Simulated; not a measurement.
## Fault energy along a straight shift: rock-salt TaC, (100) plane

A periodic column of 12 atoms of rock-salt TaC, 13.4 Å high, is shifted on one (100) plane along ½⟨110⟩ by a part s of the full lattice translation (3.16 Å), which needn't be a system on which this crystal slips. Atoms relax along the normal alone. The height of the cell is held, which stores elastic energy in the column and can raise γ by a tenth or more near the midpoint. γ counts from the perfect crystal, is rounded to 10 mJ/m² and is symmetric about s = 0.5. Two Fourier terms, γ = A·sin²(πs) + B·sin²(2πs), make γ/x = (A + 4B) - 4B·x a line in x = sin²(πs), since sin²(2πs) = 4x(1 - x). Level of theory: PBE (plane waves to 420 eV, PAW). All rows share a 13×13×3 k mesh and Fermi-Dirac smearing of 0.1 eV (energies taken to zero smearing), without spin polarisation or spin-orbit coupling. Tilting the cell moves the k points along the normal.

```
s         x  γ/x (J/m²)  γ (mJ/m²)
----  -----  ----------  ---------
0.10  0.095        3.89        370
0.16  0.232        3.66        850
0.22  0.406        3.47       1410
0.28  0.594        3.23       1920
0.34  0.768        3.02       2320
0.50  1.000           ?          ?
```

Taking a straight line for γ/x over the 5 complete rows: With u = x - 0.42, the rows have u = -0.32500, -0.18800, -0.01400, 0.17400, 0.34800. Means: u -0.0010000, γ/x 3.454. About the means, the sum of products is -0.37066 and the sum of squares of u is 0.29254; the slope is their ratio. Least squares gives γ/x = 3.453 - 1.267·u. Residuals (row less fit): 0.025, -0.031, -0.001, -0.003, 0.008; standard error 0.024 (degrees of freedom: 3). The slope is -4B, so B = 0.32 J/m².

Task: What does the fit predict for γ/x at x = 1.000, and how far is the calculated value from it?

Result: u = 0.58000, so γ/x = 3.453 - 1.267 × 0.58000 = 2.718 J/m². The calculation gives 2.66 J/m², 0.058 J/m² below the prediction (4.7 % of the range of γ/x in the table). The row lies outside the fitted rows, so this is an extrapolation.

A run at s = 0.41 isn't shown. The withheld row is the midpoint of the path, where γ/x = γ = A; a path off this straight line can cost less. Only series are tabulated that rise all the way to the midpoint and whose fitted rows scatter about the line by under 15 % of the table's range (standard error). Where residuals curve, a third Fourier term may be missing.

Each row is one calculation, so residuals can be the form's limits or numerical noise.
